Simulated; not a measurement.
Effect of biaxial strain +1.02 %, plane normal [001], relaxed out of plane on BeTe

Consider BeTe in the zinc blende structure (space group F-43m, No. 216; a = 5.604 Å). Axes: x, y, z lie along the cube axes.

One thing is altered: biaxial strain +1.02 %, plane normal [001], relaxed out of plane (Cartesian); in-plane vectors clamped, the third vector and the atoms free.

The values are results of PBEsol, no spin-orbit coupling, not measurements. k-mesh 10×10×10 (Γ-centred); smearing 0.05 eV (Fermi–Dirac).

```tsv
quantity	base	changed	shift
volume per atom	22.00 Å³	22.27 Å³	+0.27 Å³
space group	F-43m (No. 216)	I-4m2 (No. 119)	–
energy relative to the base (free energy F)	0 meV/atom	+1.5 meV/atom	+1.5 meV/atom
pressure (mean of the normal stresses, compression positive)	0.01 GPa	-0.71 GPa	-0.711 GPa
band gap	1.84 eV	1.72 eV	-0.12 eV
gap character	–	indirect, Γ → M	–
smallest direct gap	3.61 eV	3.53 eV	-0.08 eV
electron mass	1.4 mₑ along k, 0.25 mₑ across (at X)	1.5 mₑ along k, 0.26 mₑ across (at M)	–
hole mass	–	0.20 mₑ out of plane, 0.33 mₑ in plane (at Γ)	–
valence-band top at Γ (three highest levels, from the VBM)	0.00, 0.00, 0.00 eV	0.00, -0.10, -0.10 eV	–
out-of-plane strain	–	-0.82 %	–
ratio −ε⊥/ε∥	–	0.81	–
```

Final structure (turned so that z lies along the plane normal):

```xyz
2
Lattice="4.0033 0.0000 0.0000 0.0000 4.0033 0.0000 2.0017 -2.0017 2.7792" Properties=species:S:1:pos:R:3 pbc="T T T"
Te     2.0017     0.0000     1.3896
Be     0.0000     0.0000     0.0000
```

With Te present, leaving out spin-orbit coupling can change the band edges. Effective masses come from finite differences of ±0.01 Å⁻¹. Along k means along the line from Γ to the band edge. Whether these cells are dynamically stable was not tested. Labels are those of the standard path for the cell's own space group.
